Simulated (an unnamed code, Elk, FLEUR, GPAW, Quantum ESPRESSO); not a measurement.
One structure in several programs: Fe3PdN (Pm-3m, 5 atoms in the cell)

Self-consistent single point.

```
Fe3PdN
1.0
    3.85023     0.00000     0.00000
    0.00000     3.85023     0.00000
    0.00000     0.00000     3.85023
Fe Pd N
3 1 1
Direct
  0.50000   0.00000   0.50000
  0.00000   0.50000   0.50000
  0.50000   0.50000   0.00000
  0.00000   0.00000   0.00000
  0.50000   0.50000   0.50000
```
Moments meant for the start (each program seeds them in its own way; μB, in the order of the atoms Fe Fe Fe Pd N): 4.0 4.0 4.0 0.0 0.0.

All programs got the same cell, k-point mesh and kind of occupations, and the same starting moments (in the unnamed code's words: kpoints.mp_grid.grid = 6 6 6; magnetization.spin_polarized = true; scf.occupations.method = fermi_dirac; scf.occupations.width = 0.05 eV); potentials, basis and cutoffs are each program's usual ones.

```json
[
 {"code": "Quantum ESPRESSO", "model": "PBEsol, PseudoDojo standard norm-conserving (PBESOL) pseudopotentials", "size of the net moment (μB/atom)": "1.64", "cutoff": "90 Ry"},
 {"code": "unnamed code", "model": "PBEsol, PAW files made with PBE", "size of the net moment (μB/atom)": "1.62", "cutoff": "420 eV"},
 {"code": "Elk", "model": "PBEsol, all-electron FP-LAPW, Elk's shipped species files, APW+lo basis with extra local orbitals", "size of the net moment (μB/atom)": "1.62", "cutoff": "rgkmax 8"},
 {"code": "FLEUR", "model": "PBEsol, all-electron FLAPW (FLEUR), scalar-relativistic valence", "size of the net moment (μB/atom)": "1.62", "cutoff": "Kmax 4.7 1/bohr"},
 {"code": "GPAW", "model": "PBEsol, GPAW PAW datasets PBEsol (made by gpaw-setup)", "size of the net moment (μB/atom)": "1.62", "cutoff": "950 eV"}
]
```

The spread over the programs that give each value: size of the net moment within 0.02 μB/atom.

The starting cell comes from a database of computed structures (which also holds hypothetical and non-ambient phases and stackings), without a prior relaxation at this level. On the unnamed code's run: The magnetic order is the one reached from the typed start; others were not searched systematically. In the base run, with a pressure of about -9 GPa the cell is away from its equilibrium volume at this level.

Question: Why do the programs differ, and what cannot be compared?

Answer: Differences of this kind can come from the potentials, where these differ, and from what each basis and cutoff leave unconverged. The valence holds different numbers of electrons (Quantum ESPRESSO 71, the unnamed code 71, FLEUR 69, GPAW 45). The zero of total energies and Fermi levels follows the potentials and each program's conventions, so they are not compared here. Elk and FLEUR treat all electrons, but the usual bases taken here (sphere radii, linearisation, local orbitals, empty states) were not tested for convergence, so the values are no reference for the others. Site moments depend on each program's spheres or projections; the total moment of the cell does not.

Left out of this page: ABINIT (stopped by limits of time or memory).

Keys are those of the unnamed code.
